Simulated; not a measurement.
We consider rutile ZnF2, described by PBE (PAW).

Numerical settings: plane-wave cutoff 520 eV, 8×8×12 k mesh (along the axes of the cell as run), Fermi–Dirac smearing 0.01 eV, scalar-relativistic PAW data made under PBE.

Computed at the level's own relaxed cell.

### Question
Estimate the equilibrium lattice constant a, bulk modulus B0, pressure derivative B′ of the bulk modulus, band gap and equilibrium volume per atom that the calculation returns.

### Answer

equilibrium lattice constant a: 4.802 Å
bulk modulus B0: 92.7 GPa
pressure derivative B′ of the bulk modulus: 6.4
band gap: 3.53 eV
equilibrium volume per atom: 12.20 Å³/atom

Measured, for comparison: band gap 7.5 ± 0.5 eV (temperature not stated, midpoint of the printed range; as tabulated in Kurzydłowski et al. (2020), arXiv:1912.01850); lattice constant a 4.704 Å (room temperature, not corrected to a static lattice; as tabulated in Kurzydłowski et al. (2020), arXiv:1912.01850). Computed (rounded) less measured: band gap not scored (a reference that its source doubts or gives as a wide range), lattice constant a +2.1 %.

Note: the bulk modulus comes from volumes at which shape and atoms were relaxed.

Computed values are for the static lattice.

Cost on a shared machine: around 7 core-minutes (rough).

The program is a first-principles code.
